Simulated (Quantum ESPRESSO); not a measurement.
## A self-consistent single point of CuCl (F-43m, 2 atoms in the cell) with Quantum ESPRESSO

Method: PBE, SSSP 1.1.2 efficiency (PBE) pseudopotentials (plane waves; Quantum ESPRESSO 7.5).

Input:

```fortran
&control
    calculation = 'scf'
    prefix = 'run'
    outdir = './tmp/'
    pseudo_dir = './'
    tprnfor = .true.
    tstress = .true.
/
&system
    ibrav = 0
    nat = 2
    ntyp = 2
    ecutwfc = 50
    ecutrho = 400
    occupations = 'smearing'
    smearing = 'fermi-dirac'
    degauss = 0.000734986
/
&electrons
    conv_thr = 1e-10
    mixing_beta = 0.5
/
ATOMIC_SPECIES
Cu    63.5460  Cu_pbe_v1.2.uspp.F.UPF
Cl    35.4500  cl_pbe_v1.4.uspp.F.UPF
ATOMIC_POSITIONS angstrom
Cu    0.0000000000    0.0000000000    0.0000000000
Cl    1.3522295000    1.3522295000    1.3522295000
K_POINTS automatic
7 7 7  0 0 0
CELL_PARAMETERS angstrom
   0.0000000000     2.7044590000     2.7044590000
   2.7044590000     0.0000000000     2.7044590000
   2.7044590000     2.7044590000     0.0000000000
```

Output (repeated stretches shortened):

```
     Message from routine setup:
     using ibrav=0 with symmetry is DISCOURAGED, use correct ibrav instead
     G-vector sticks info
     --------------------
     sticks:   dense  smooth     PW     G-vecs:    dense   smooth      PW
     Sum        1417     721    211                35845    12675    2109

     bravais-lattice index     =            0
     lattice parameter (alat)  =       7.2276  a.u.
     unit-cell volume          =     266.9733 (a.u.)^3
     number of atoms/cell      =            2
     number of atomic types    =            2
     number of electrons       =        26.00
     number of Kohn-Sham states=           17
     kinetic-energy cutoff     =      50.0000  Ry
     charge density cutoff     =     400.0000  Ry
     scf convergence threshold =      1.0E-10
     mixing beta               =       0.5000
     number of iterations used =            8  plain     mixing
     Exchange-correlation=  SLA  PW   PBX  PBC
                           (   1   4   3   4   0   0   0)

     crystal axes: (cart. coord. in units of alat)
               a(1) = (   0.000000   0.707107   0.707107 )
               a(2) = (   0.707107   0.000000   0.707107 )
               a(3) = (   0.707107   0.707107   0.000000 )

     reciprocal axes: (cart. coord. in units 2 pi/alat)
               b(1) = ( -0.707107  0.707107  0.707107 )
               b(2) = (  0.707107 -0.707107  0.707107 )
               b(3) = (  0.707107  0.707107 -0.707107 )

     ./Cu_pbe_v1.2.uspp.F.UPF
     Pseudo is Ultrasoft + core correction, Zval = 19.0
     Using radial grid of  867 points,  6 beta functions with:
     Q(r) pseudized with  8 coefficients,  rinner =    1.150   1.150   1.150
                                                       1.150   1.150

     ./cl_pbe_v1.4.uspp.F.UPF
     Pseudo is Ultrasoft + core correction, Zval =  7.0
     Using radial grid of  909 points,  6 beta functions with:
     Q(r) pseudized with  8 coefficients,  rinner =    1.300   1.300   1.300
                                                       1.300   1.300

     atomic species   valence    mass     pseudopotential
     Cu               19.00    63.54600     Cu( 1.00)
     Cl                7.00    35.45000     Cl( 1.00)

     24 Sym. Ops. (no inversion) found

   Cartesian axes

     site n.     atom                  positions (alat units)
         1        Cu     tau(   1) = (   0.0000000   0.0000000   0.0000000  )
         2        Cl     tau(   2) = (   0.3535534   0.3535534   0.3535534  )

     number of k points=    20  Fermi-Dirac smearing, width (Ry)=  0.0007
                       cart. coord. in units 2pi/alat
        k(    1) = (   0.0000000   0.0000000   0.0000000), wk =   0.0058309
        k(    2) = (   0.1010153   0.1010153  -0.1010153), wk =   0.0466472
        k(    3) = (   0.2020305   0.2020305  -0.2020305), wk =   0.0466472
   [... 17 lines left out ...]

     Dense  grid:    35845 G-vectors     FFT dimensions: (  45,  45,  45)

     Smooth grid:    12675 G-vectors     FFT dimensions: (  36,  36,  36)

     Initial potential from superposition of free atoms

     starting charge      25.0000, renormalised to      26.0000

     negative rho (up, down):  1.586E-02 0.000E+00

     Self-consistent Calculation

     iteration #  1     ecut=    50.00 Ry     beta= 0.50
     Davidson diagonalization with overlap
     ethr =  1.00E-02,  avg # of iterations =  4.3

     negative rho (up, down):  1.494E-02 0.000E+00

     total energy              =    -436.62218358 Ry
     estimated scf accuracy    <       0.98698344 Ry

     iteration #  2     ecut=    50.00 Ry     beta= 0.50
     Davidson diagonalization with overlap
     ethr =  3.80E-03,  avg # of iterations =  3.4

     negative rho (up, down):  1.475E-02 0.000E+00

     total energy              =    -436.95389109 Ry
     estimated scf accuracy    <       1.50546814 Ry

     iteration #  3     ecut=    50.00 Ry     beta= 0.50
     Davidson diagonalization with overlap
     ethr =  3.80E-03,  avg # of iterations =  2.0

     negative rho (up, down):  1.464E-02 0.000E+00

     total energy              =    -437.09253258 Ry
     estimated scf accuracy    <       0.09327911 Ry

   [... 16 blocks of this kind left out ...]

     iteration # 20     ecut=    50.00 Ry     beta= 0.50
     Davidson diagonalization with overlap
     ethr =  3.69E-12,  avg # of iterations =  2.1

     negative rho (up, down):  1.425E-02 0.000E+00

     total energy              =    -437.13010884 Ry
     estimated scf accuracy    <          2.3E-10 Ry

     iteration # 21     ecut=    50.00 Ry     beta= 0.50
     Davidson diagonalization with overlap
     ethr =  8.84E-13,  avg # of iterations =  3.4

     negative rho (up, down):  1.425E-02 0.000E+00

     End of self-consistent calculation

          k = 0.0000 0.0000 0.0000 (  1639 PWs)   bands (ev):

  -103.8033 -61.2499 -61.2499 -61.2499  -9.8348   2.2686   2.2686   2.2686
     5.7306   5.7306   7.2212   7.2212   7.2212   7.7487  13.8610  13.8610
    13.8610

          k = 0.1010 0.1010-0.1010 (  1576 PWs)   bands (ev):

  -103.8033 -61.2500 -61.2499 -61.2499  -9.7552   1.8853   2.2738   2.2738
     5.7205   5.7205   6.7828   7.1276   7.1276   8.5559  13.4585  14.1105
    14.1105

   [... 18 blocks of this kind left out ...]

     the Fermi energy is     7.5217 ev

!    total energy              =    -437.13010884 Ry
     estimated scf accuracy    <          8.0E-12 Ry
     smearing contrib. (-TS)   =      -0.00000000 Ry
     internal energy E=F+TS    =    -437.13010884 Ry

     The total energy is F=E-TS. E is the sum of the following terms:
     one-electron contribution =    -387.88694236 Ry
     hartree contribution      =     203.90007051 Ry
     xc contribution           =     -48.36563176 Ry
     ewald contribution        =    -204.77760524 Ry

     convergence has been achieved in  21 iterations

     negative rho (up, down):  1.425E-02 0.000E+00

     Forces acting on atoms (cartesian axes, Ry/au):

     atom    1 type  1   force =     0.00000000   -0.00000000    0.00000000
     atom    2 type  2   force =    -0.00000000    0.00000000   -0.00000000

     Total force =     0.000000     Total SCF correction =     0.000000

     negative rho (up, down):  1.425E-02 0.000E+00
          total   stress  (Ry/bohr**3)                   (kbar)     P=        1.28
   0.00000868   0.00000000   0.00000000            1.28        0.00        0.00
   0.00000000   0.00000868   0.00000000            0.00        1.28        0.00
   0.00000000   0.00000000   0.00000868            0.00        0.00        1.28

   JOB DONE.
```

The run converged in 21 iterations.

The starting cell has typed, rounded lattice constants, without a prior relaxation at this level. Its lattice was rescaled by a random factor within 2.5 % of one.

Cost on one core of a shared machine: roughly 40 s.
